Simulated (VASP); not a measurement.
InSb: stress against strain

InSb (zinc blende, F-43m, 34.620 Å³/atom and stress up to 0.05 GPa in the relaxed cell, cube axes along x, y and z) under an equal strain ε along x and y, with z held. PBEsol in VASP (plane waves, PAW), 480 eV, 8×8×8 Γ-centred mesh, Methfessel-Paxton smearing 0.10 eV; ions are relaxed, or left where forces stay under 0.02 eV/Å, within the symmetry of each cell. Stress is positive for a compressed cell.

Here s stands for strain and y for stress xx.

| strain (%) | stress xx (GPa) |
|---|---|
| -3.00 | ? |
| -1.50 | 1.59 |
| -1.00 | 1.05 |
| -0.50 | 0.54 |
| 0.00 | 0.05 |
| 0.50 | -0.41 |
| 1.00 | -0.86 |
| 1.50 | -1.28 |

The 7 complete rows are fitted with a straight line, y against s. Means: s 0, y 0.097. About the means, the sum of products is -6.6900 and the sum of squares of s is 7.0000; the slope is their ratio. Least squares gives y = 0.097 - 0.9557·s. Residuals (row less fit): 0.059, -0.003, -0.035, -0.047, -0.029, -0.001, 0.057; standard error 0.047 (degrees of freedom: 5). The slope gives the elastic constants C11 + C12 = 96 ± 2 GPa (± standard error of the fit, which holds the terms cut off).

### Question
Estimate the missing y (s = -3.00); what did the run itself give?

### Answer
y = 0.097 - 0.9557 × (-3.0) = 2.964 GPa. The calculation gives 3.36 GPa, 0.396 GPa above the prediction (8.5 % of the range of y in the table). The row lies outside the fitted rows, so this is an extrapolation. From the scatter of the fitted rows alone, a prediction at this place has a standard error of 0.073 GPa, so the miss is 5.4 times that.

A polynomial of degree 2 through the 12 other runs of the series gives 3.34 there, so most of the miss is curvature that the fit leaves out. This level leaves no gap over 0.05 eV at strain -3.00, -1.50, -1.00, -0.50, 0.00, 0.50, 1.00 %. Spin-orbit coupling is left out, which can shift these values for the heavy elements here. Rows are the converged runs of the series near zero and its far end, less any whose ions stayed unrelaxed beside relaxed ones; series whose fitted rows scatter by over a few per cent of the range, as at a crossing or softening among them, aren't shown in this form. Most that stay on the fit to the last digits aren't either.
